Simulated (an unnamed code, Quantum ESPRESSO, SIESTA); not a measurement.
Lu (P6_3/mmc, 2 atoms in the cell) computed with different codes at matched settings

Relaxation of cell and atoms.

```xyz
2
Lattice="1.7500 -3.0311 0.0000 1.7500 3.0311 0.0000 0.0000 0.0000 5.5500" Properties=species:S:1:pos:R:3 pbc="T T T"
Lu     1.7500     1.0104     1.3875
Lu     1.7500    -1.0104     4.1625
```

Shared settings, as the unnamed code writes them: kpoints.mp_grid.grid = 10 10 6; scf.occupations.method = gaussian; scf.occupations.width = 0.0147 Ry. Potentials and cutoffs stand in the table.

```tsv
code	model	final volume (Å³/atom)	cutoff
Quantum ESPRESSO	PBE, PSlibrary PAW (PBE) pseudopotentials	29.25	50 Ry
SIESTA	GGA PBE, numerical atomic orbitals DZP, PseudoDojo PBE standard norm-conserving potentials (rewritten from UPF to PSML)	27.78	grid 350 Ry
unnamed code	PBE, default PAW files	29.13	default
```

On the unnamed code's run: spin-orbit coupling is off.

The spread over the programs that give each value: final volume within 1.47 Å³/atom.

SIESTA uses small atom-centred bases, whose incompleteness enters pressures, forces and empty levels differently from a plane-wave cutoff. The programs treat the finite-basis stress differently while the cell relaxes: the unnamed code adds an estimate of it.

The starting cell has typed, rounded lattice constants, without a prior relaxation at this level.

Keys are those of the unnamed code.
